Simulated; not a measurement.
Consider MgSe in the rock salt structure (space group Fm-3m, No. 225).

```xyz
2
Lattice="0.0000 2.7540 2.7540 2.7540 0.0000 2.7540 2.7540 2.7540 0.0000" Properties=species:S:1:pos:R:3 pbc="T T T"
Mg     0.0000     0.0000     0.0000
Se     2.7540     2.7540     2.7540
```

Cartesian axes are those of the cell as printed.

Method: PBE, no SOC.

For the base:

Band gap: 1.77 eV
Pressure: 0.01 GPa
Valence-band top at Γ: 0.00, 0.00, 0.00 eV

One thing is altered: tensile biaxial strain of 3.00 % in the plane normal to [001], as in epitaxy on a mismatched substrate; the out-of-plane cell vector and the atoms relax.

What happens to the band gap?

The band gap drops by 0.247 eV (1.77 eV → 1.53 eV).

Estimate the effect on the pressure.

The pressure (mean of the normal stresses, compression positive) falls by 2.11 GPa, from 0.01 GPa to -2.10 GPa.

How does this affect the ratio −ε⊥/ε∥?

The ratio −ε⊥/ε∥ is 0.56.

Predict the new valence-band top at Γ.

The valence-band top at Γ (three highest levels, from the VBM) becomes 0.00, 0.00, -0.25 eV (base: 0.00, 0.00, 0.00 eV).

Stability against distortions was not tested.
